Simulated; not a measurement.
Take KNbO3 (space group P4mm, No. 99; a = 3.969 Å, c = 4.067 Å) as the base.

Perturbation: cell and atoms relaxed at a pressure of 1.5 GPa.

Levels (PAW): PBEsol (420 eV, no SOC); r2SCAN (500 eV, without spin-orbit coupling).

The geometry is relaxed with PBEsol.

```
Item                                 Result
--------------------------  ---------------
PBEsol pressure                    1.50 GPa
PBEsol gap character        indirect, A → Γ
PBEsol band gap                     1.58 eV
PBEsol smallest direct gap          2.43 eV
```

With r2SCAN at the same geometry, the pressure increases by 1.53 GPa (1.50 GPa → 3.03 GPa); the gap character stays indirect, A → Γ; the band gap goes up by 0.447 eV (1.58 eV → 2.02 eV); the smallest direct gap goes up by 0.47 eV (2.43 eV → 2.90 eV).

Single points use the geometry relaxed with PBEsol. Their cutoffs differ, which shifts pressures a little. Load acts through the strain it causes; cell and atoms are relaxed under it. No phonon test of stability was made. This is not the structure that KNbO3 has at room temperature and ambient pressure.
